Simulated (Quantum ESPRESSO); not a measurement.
Variants of one calculation on CuSi2P3 (P3m1, 6 atoms in the cell)

```yaml
crystal:
  lattice:
    - [3.73199, 0.00000, 0.00000]
    - [-1.86600, 3.23200, 0.00000]
    - [0.00000, 0.00000, 9.08557]
  atoms:
    - { symbol: Si, position: [0.66667, 0.33333, 0.08331] }
    - { symbol: Si, position: [0.00000, 0.00000, 0.43280] }
    - { symbol: Cu, position: [0.33333, 0.66667, 0.73699] }
    - { symbol: P, position: [0.33333, 0.66667, 0.99173] }
    - { symbol: P, position: [0.66667, 0.33333, 0.33468] }
    - { symbol: P, position: [0.00000, 0.00000, 0.67048] }
```

Base run A: PBEsol, PseudoDojo standard norm-conserving (PBESOL) pseudopotentials in Quantum ESPRESSO, self-consistent single point.

Its settings: ecutwfc = 95 Ry; occupations = smearing; smearing = marzari-vanderbilt; degauss = 0.0099958 Ry; potentials = {Si: Si.upf, Cu: Cu.upf, P: P.upf}; K_POINTS = automatic 8 8 3 0 0 0; conv_thr = 1e-10 Ry.

The starting cell comes from a database of computed structures (which also holds hypothetical and non-ambient phases and stackings), without a prior relaxation at this level. Spin polarisation is off. The run gives no clean gap (levels at the Fermi energy touch, overlap or are partly filled at this smearing), which alone does not show that the compound is a metal.

ΔF is the free energy per atom less that of run A. A dash stands where there is no value to compare (another energy zero or no entropy term, no result, no spin, no clean gap, or a mesh too coarse for one). Total energies depend on the potentials, the functional and any Hubbard or dispersion term, so they are compared only between runs that share all of them. The cutoffs of runs F and G are too low for these potentials: their large ΔF and strongly negative pressures are mainly basis-set error, which in F hides the rise in pressure that compression brings.

Runs:
- B: conv_thr: 1e-10 Ry → 7.3e-05 Ry
- C: degauss: 0.0099958 Ry → 0.036749 Ry
- D: vdw_corr: default → grimme-d3; dftd3_version: default → 3; dftd3_threebody: default → false [PBEsol-D3(0)]
- E: degauss: 0.0099958 Ry → 0.002205 Ry; K_POINTS: automatic 8 8 3 0 0 0 → automatic 10 10 4 0 0 0
- F: lattice scaled by 0.97; ecutwfc: 95 Ry → 57 Ry
- G: ecutwfc: 95 Ry → 48 Ry
- H: mixing_beta: default → 0.2; mixing_mode: default → plain

```csv
run,ΔF (meV/atom),pressure (GPa),largest force (eV/Å),k-points
A,0.00,-2.33,0.376,25
B,0.11,-2.45,0.374,25
C,-2.9,-2.46,0.434,25
D,–,-3.96,0.372,25
E,3.0,-2.55,0.423,50
F,928.7,-49.68,0.880,25
G,3698.0,-149.21,0.475,25
H,0.00,-2.33,0.376,25
```

Run C against A: The free energy goes down by 2.9 meV/atom, the pressure goes from -2.33 to -2.46 GPa and the largest force goes from 0.376 to 0.434 eV/Å.

Run E against A: The free energy goes up by 3.0 meV/atom, the pressure goes from -2.33 to -2.55 GPa and the largest force goes from 0.376 to 0.423 eV/Å.
